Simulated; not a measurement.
## Tetragonal perovskite PbTiO₃

All values below come from PBE0+SOC (plane waves, PAW).

Settings: plane-wave cutoff 460 eV, 6×6×6 k mesh, Fermi–Dirac smearing 0.01 eV, PAW data made under PBE.

Cell (measured lattice):

```yaml
crystal:
  lattice:
    - [3.90400, 0.00000, 0.00000]
    - [0.00000, 3.90400, 0.00000]
    - [0.00000, 0.00000, 4.15200]
  atoms:
    - { symbol: Ti, position: [0.50000, 0.50000, 0.53652] }
    - { symbol: Pb, position: [0.00000, 0.00000, 0.99549] }
    - { symbol: O, position: [0.50000, 0.50000, 0.11059] }
    - { symbol: O, position: [0.00000, 0.50000, 0.61570] }
    - { symbol: O, position: [0.50000, 0.00000, 0.61570] }
```

* **band gap**: 3.61 eV (on the SCF k mesh) (indirect)
* **smallest direct gap on the k points sampled**: 4.11 eV
* **Γ–Γ gap**: 5.47 eV

Note: cell and atoms aren't relaxed at this level (largest force component 0.45 eV/Å, pressure -1.3 GPa).

The computed numbers hold no vibrational or temperature effects.

Cost on a shared machine: around 25 core-minutes (rough).
